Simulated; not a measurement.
Native point defects in rock-salt CaO, O-rich limit (Δμ(Ca) = -5.89 eV, Δμ(O) = 0.00 eV), Fermi level 0.40 eV above the valence-band maximum.

Method: PBE, PAW (plane waves to 420 eV). Cell and caveats: 64-site cell; 2×2×2 shifted k-points; host gap 3.66 eV; charged states image-corrected; corrections pass 1 eV, so highly charged states may be off by several tenths; flagged in the runs: for some of the defects a doubtful potential alignment.

| defect | charge | E_f at the VBM (eV) |
|---|---|---|
| O interstitial | 0 | 1.34 |
| O interstitial | −1 | 3.77 |
| O interstitial | −2 | 5.57 |
| O vacancy | +2 | 2.47 |
| O vacancy | +1 | 3.86 |
| O vacancy | 0 | 6.68 |
| Ca interstitial | +2 | 5.96 |

Which of these defects is cheapest at this Fermi level, each in its lowest charge state (E_f = E_f(VBM) + q E_F)?

O interstitial: q = 0, 1.34 + (0)(0.4) = 1.34 eV; O vacancy: q = +2, 2.47 + (+2)(0.4) = 3.27 eV; Ca interstitial: q = +2, 5.96 + (+2)(0.4) = 6.76 eV. Not listed: Ca vacancy, O interstitial started as a split pair with O. The cheapest of those listed is O interstitial.
